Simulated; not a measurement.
The reference is MoS$_{2}$ in the 3R-MoS2 type structure (space group R3m, No. 160; a = 3.1752 Å, c = 18.5848 Å (hexagonal axes); layered, stacked along the Cartesian z axis).

Method: r2SCAN+rVV10, PAW, cutoff 500 eV, no SOC.

Base values:

The band gap is 1.02 eV and the width of the top valence band is 1.81 eV. The hole mass is 0.85 mₑ along k, 0.69 mₑ across (at T) and the gap character comes out as indirect, T → k = (0.167, -1/2, -0.167) in the run's primitive reciprocal basis. The smallest direct gap comes out as 1.79 eV.

The change: an isotropic linear strain of −1.37 %; the atoms relax in the strained cell.

**Question.** What happens to the band gap?

**Answer.** The band gap decreases by 0.05 eV to 0.97 eV.

**Question.** What happens to the width of the top valence band?

**Answer.** The width of the top valence band increases by 0.06 eV (1.81 eV → 1.87 eV).

**Question.** What does the calculation give for the hole mass after the change?

**Answer.** The hole mass changes from 0.85 mₑ along k, 0.69 mₑ across (at T) to 0.81 mₑ along k, 0.71 mₑ across (at T).

**Question.** What does the calculation give for the gap character after the change?

**Answer.** The gap character goes from indirect, T → k = (0.167, -1/2, -0.167) in the run's primitive reciprocal basis to indirect, T → Γ–S₀ (56 % along).

**Question.** Estimate the effect on the smallest direct gap.

**Answer.** The smallest direct gap increases by 0.163 eV, from 1.79 eV to 1.96 eV.

Effective masses come from finite differences of ±0.01 Å⁻¹. Along k means along the line from Γ to the band edge. No phonon test of stability was made.
